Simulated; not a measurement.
Al on the 1x1 (100) surface of monoclinic ZrO2 (cut with top plane 2 O), one in a 1x1 cell, energies for each (28.2 Å²). Energies are against an atom of fcc Al, without zero-point or thermal terms; each row is named by its start.

Host crystal: monoclinic ZrO2, with a band gap (PBE, scalar-relativistic without spin-orbit coupling).

Level of theory: PBE (plane waves to 420 eV, PAW).

Slab: 25 atoms, 9.4 Å thick at the start under the adsorbate (thin: gaps and levels are the slab's own); k 4x4x1, smearing 0.01 eV, dipole-corrected; 12 atoms held, the rest relaxed; each run with such symmetry as its start has; spin-polarised, no spin-orbit, no U, no dispersion correction.

A negative adsorption energy means that the adsorbate is more stable on the surface than in its reference. Starts that drift may end in the same place. Heights count from the host atoms within 0.3 Å of the top one.

```csv
starting site,E_ads (eV),height (Å),nearest host atom (Å),bonded to,change of the vacuum step (eV),lateral drift (Å),moment (μB)
top O,0.63,0.61,O 1.83,2 O + 4 Zr,-0.85,1.6,0.0
over Zr at depth 1.1 Å,0.63,0.61,O 1.83,2 O + 4 Zr,-0.84,2.4,0.0
hollow O-O-O,0.63,0.61,O 1.83,2 O + 4 Zr,-0.84,1.2,0.0
hollow O-O-O over O at depth 6.9 Å,0.63,0.61,O 1.83,2 O + 4 Zr,-0.85,1.4,0.0
bridge O-O (span 5.2 Å),0.63,0.61,O 1.83,2 O + 4 Zr,-0.84,1.8,0.0
bridge O-O (span 5.4 Å),0.63,0.61,O 1.83,2 O + 4 Zr,-0.85,1.2,0.0
```
